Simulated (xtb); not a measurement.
xtb 6.7.1, GFN2-xTB: Ti(OiPr)2(acac)2, 51 atoms. The geometry is a generated start, not checked to be a minimum at this level.

```json
{
  "method": "GFN2-xTB",
  "--acc": "1 (default)",
  "--etemp (K)": "300 (default)",
  "detailed input (--input)": "none: ANC optimiser, Lindh (1995) Hessian, microcycle=20, maxdispl=1.0, hlow=0.01 (default)",
  "basis_functions": "126",
  "valence_electrons": "132"
}
```

Charge 0 and multiplicity 1 are set for this test and not shown to be the ground state.

The structure is relaxed from this start with --opt LEVEL for the levels crude, sloppy, loose, lax, normal, tight, vtight, extreme, once each. Up to the end of the extreme run atoms move by at most 2.1 Å along an axis.

**Question.** Choose the cheapest level whose final energy lies within 5 meV of that of extreme.

**Answer.** normal: 88 cycles against 135, ending 1.2 meV above.

| level | cycles | energy above the extreme run (meV) | gradient norm (eV/Å) |
|---|---|---|---|
| crude | 1 | 130 | 0.15 |
| sloppy | 1 | 130 | 0.15 |
| loose | 1 | 130 | 0.15 |
| lax | 21 | 98 | 0.080 |
| normal | 88 | 1.2 | 0.046 |
| tight | 104 | 0.26 | 0.038 |
| vtight | 121 | 0.019 | 0.0051 |
| extreme | 135 | — | 0.0020 |
